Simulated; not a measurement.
Surface: alpha-Al2O3(0001), fully hydroxylated, (sqrt3 x sqrt3)R30 cell, 3 oxygen layers, lowest OH layer fixed; cell 8.3 x 8.3 Å at 120°; about 4 Å thick over the host's atoms, 18 atoms held. These are PBE-D3(BJ) (plane waves to 420 eV, PAW) values and carry that method's errors. k mesh 1 x 1 x 1. The slab states were run without spin polarisation. No Hubbard U. Slab thickness, cell and mesh are as stated and are not converged limits. All energies are electronic energies at 0 K, without vibrations. Each state was relaxed from one prepared geometry.

One H2O a cell is brought to the surface left by an earlier step (the surface fragment of NbCl5 exchanges a second ligand with a neighbouring O-H group), after HCl has left. Relaxed result near the molecule:

```
atom     x (Å)  y (Å)   z (Å)
------  ------  -----  ------
O(1)    -1.858  2.791   6.305
O(3)    -3.895  4.221   6.365
O(5)    -1.579  0.048   6.140
O(6)    -1.615  5.422   6.103
O(7)    -4.036  1.425   6.232
O(8)    -6.435  2.806   6.107
Al(9)   -2.422  1.382   5.257
Al(13)  -2.379  4.153   4.933
H(52)   -5.924  0.174   7.049
H(53)   -1.388  0.271   7.073
H(54)   -1.671  5.300   7.067
H(55)   -4.737  2.069   5.960
H(56)   -6.400  2.972   7.066
Nb(a0)  -3.180  3.071   7.674
Cl(a3)  -5.193  2.616   8.837
Cl(a4)  -2.321  4.714   9.059
Cl(a5)  -2.076  1.299   8.904
O(c0)   -3.256  2.547  11.869
H(c1)   -2.863  2.003  11.165
H(c2)   -2.604  2.512  12.585
```

Problem. What is the adsorption energy against the free H2O and the slab before, and how much of it is dispersion?

Solution. -0.13 eV (negative: bound); the D3 term gives -0.07 eV of it. Its closest contacts to the rest of the cell: H(c1)...Cl(a5) 2.49 Å, H(c1)...Cl(a3) 3.35 Å, O(c0)...Cl(a5) 3.43 Å.

Here NbCl5 is the monomer.
